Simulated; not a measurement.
Band offset of CdSe/CdTe (001) on CdSe by the potential line-up, from a (001) superlattice of 6 double layers of CdSe and 6 of CdTe (both in the zinc blende type), in-plane lattice that of CdSe strained by +1 %; the cell holds Cd12Se6Te6 (CdSe held in this type, which need not be the stable form). Offsets are the edge of CdTe less that of CdSe.

Values marked by level come from PBE (plane waves to 420 eV, PAW); HSE06 (plane waves to 420 eV, PAW). Geometries and values that name no level are of the first. Spin–orbit coupling is left out; with elements this heavy it can move edges by tenths of an eV. Its k-point mesh 6×6×1, Fermi–Dirac width 0.01 eV. HSE06 ran on meshes of its own (5×5×3); its edges and gaps are taken over the mesh and over extra points off it, mostly where PBE has its edges.

```
quantity (eV)                                          CdSe    CdTe
---------------------------------------------------  ------  ------
valence edge over the bulk's mean potential (HSE06)  -0.222  -0.205
conduction edge over the same (HSE06)                 1.124   1.137
```

In the superlattice the mean electrostatic potential energy in CdTe lies +0.659 eV against that in CdSe (PBE).

Work out the offsets and the type of alignment.

Valence: -0.205 − (-0.222) + (+0.659) = +0.68 eV. Conduction: 1.137 − (1.124) + (+0.659) = +0.67 eV. The junction is type II (staggered).
